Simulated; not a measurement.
System: LaScO2F (model structure, started from the SrVO2H type, P4/mmm, No. 123, 5 atoms in the cell). Method: r²SCAN (PAW).

Run with plane-wave cutoff 560 eV, 12×12×14 k mesh (along the axes of the cell as run), Fermi–Dirac smearing 0.05 eV, scalar-relativistic PAW data made under PBE.

Cell (relaxed at this level):

```xyz
5
Lattice="4.1314 0.0000 0.0000 0.0000 4.1314 0.0000 0.0000 0.0000 4.0293" Properties=species:S:1:pos:R:3 pbc="T T T"
La     2.0657     2.0657     2.0146
Sc     0.0000     0.0000     0.0000
O      2.0657     0.0000     0.0000
O      0.0000     2.0657     0.0000
F      0.0000     0.0000     2.0146
```

Problem. Estimate the bulk modulus B0 that the calculation returns.

Solution. 
- bulk modulus B0 = 141 GPa

The run is not spin-polarised and finds no gap: the usual ionic charges leave one electron per cell over, which partly fills the conduction band. A magnetic state was not tried.

Note: the bulk modulus is −V dP/dV from two relaxed cells at ±2 % in volume; the relaxation could raise the start's symmetry but not lower it, so the cell can be a saddle point.

Spin–orbit coupling is not included.

Static lattice: no zero-point or thermal effects.

A model structure was made by putting elements into a prototype or built by hand; it is no filed structure, need not be a known phase, and can be a saddle point held by its symmetry.
